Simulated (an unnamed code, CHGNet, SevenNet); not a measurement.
**SiTe₂ (P-3m1, No. 164, 3 atoms in the cell; start mp-2755): lattice constant a by level of theory**

No measured value is used here.

| level (code) | value (Å) |
|---|---|
| CHGNet-r²SCAN | 3.906 |
| SevenNet-0 | 3.816 |
| SevenNet-l3i5 | 3.801 |
| PBEsol (unnamed code) | 3.744 |
| r²SCAN (unnamed code) | 3.802 |
| r²SCAN+rVV10 (unnamed code) | 3.788 |

CHGNet-r²SCAN, SevenNet-0, SevenNet-l3i5, PBEsol, r²SCAN, r²SCAN+rVV10: the relaxation could not lower the start's symmetry, so the cell can be a saddle point above a distorted one. SevenNet-0, SevenNet-l3i5: the layers stand further apart than in the first-principles cells (c is 7.86 and 7.69 Å, against 6.68 Å with PBEsol, 7.03 Å with r²SCAN and 6.75 Å with r²SCAN+rVV10). Cutoffs differ between the levels. The unnamed code's density-functional and Hartree–Fock values are scalar-relativistic unless marked +SOC, with PAW data made under PBE.

Machine-learned potentials (CHGNet-r²SCAN, SevenNet-0, SevenNet-l3i5) are trained on DFT data: a solid inside that data is no test of them.

A start named mp-… is a Materials Project structure, which need not be a measured phase.

The unnamed code is a program for electronic structure.
